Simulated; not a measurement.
**ZnS, response to strain**

Consider ZnS in the wurtzite structure (space group P6_3mc, No. 186; a = 3.845 Å, c = 6.306 Å). Axes: x lies along a and z along c of the hexagonal cell.

Strains are applied to the cell and any free atomic positions relax; under biaxial strain the out-of-plane vector relaxes too; under stress the whole cell relaxes.

Level of theory: PBE (plane waves to 420 eV, PAW, no SOC), earlier PAW set.

Candidates:
(a) biaxial strain +1.14 %, plane normal [001], relaxed out of plane
(b) isotropic strain −1.36 %
(c) uniaxial stress, 3 GPa compression along z
(d) uniaxial strain ε_yy = −0.68 %

Before the change:

Band gap: 2.07 eV

Task: Order them by band gap, lowest first.

Result: (a) biaxial strain +1.14 %, plane normal [001], relaxed out of plane (2.04 eV), (d) uniaxial strain ε_yy = −0.68 % (2.08 eV), (c) uniaxial stress, 3 GPa compression along z (2.14 eV), (b) isotropic strain −1.36 % (2.26 eV)

Gaps are Kohn–Sham eigenvalue differences; semilocal functionals usually give less than the measured gap. Beyond what the load breaks, stability against distortions was not tested.

The program is an electronic-structure code.
